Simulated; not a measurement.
**Step by step: formation energy of Cs3Ir (Fm-3m) from the elements**

We look at the formation energy of Cs3Ir (Fm-3m) from the elements. Reaction: Ir (fcc) + 3 Cs (bcc) → Cs3Ir (Fm-3m). A negative value means that the right-hand side lies lower. The value is per atom of the solid.

Cs3Ir (Fm-3m), 4 atoms in the cell; this is a structure built by hand that this text hasn't matched to a measured one; spin state with PBE: run without spin. Conventional cell: a = 8.5675 Å, b = 8.5675 Å, c = 8.5675 Å, α = 90.00°, β = 90.00°, γ = 90.00°.

The program with PAW potentials; structures come from PBE relaxations, nuclei static, no net charge. The program runs with its default PAW set. Other levels take these structures. The lattices are those relaxed with PBE, so at other levels the solids can be strained, which adds to the spread. A dispersion term (D3(BJ), or D4 for r2SCAN) was computed beside these levels and is taken off wherever the name lacks it. Spin-orbit coupling is left out.

Total energies of the cells in eV, at zero smearing width. They compare only within one column; the weights balance every element.

```tsv
cell	atoms	weight	r2SCAN	PBE+D3(BJ)
Cs3Ir (Fm-3m)	4	+1	-29003.79553	-28945.66341
Ir (fcc)	1	−1	-11948.71719	-11936.02681
Cs (bcc)	1	−3	-5685.92245	-5670.85206
```

r2SCAN: (-29003.79553) − (-11948.71719) − 3 × (-5685.92245) = 2.689 eV; dividing by 4 atoms gives 0.67 eV/atom.

PBE+D3(BJ): (-28945.66341) − (-11936.02681) − 3 × (-5670.85206) = 2.920 eV; dividing by 4 atoms gives 0.73 eV/atom.

What follows from the r2SCAN value: A formula unit of Cs3Ir has 4 atoms, so it forms with 0.6722 × 4 = 2.689 eV, or 259.4 kJ/mol at 96.485 kJ/mol per eV.
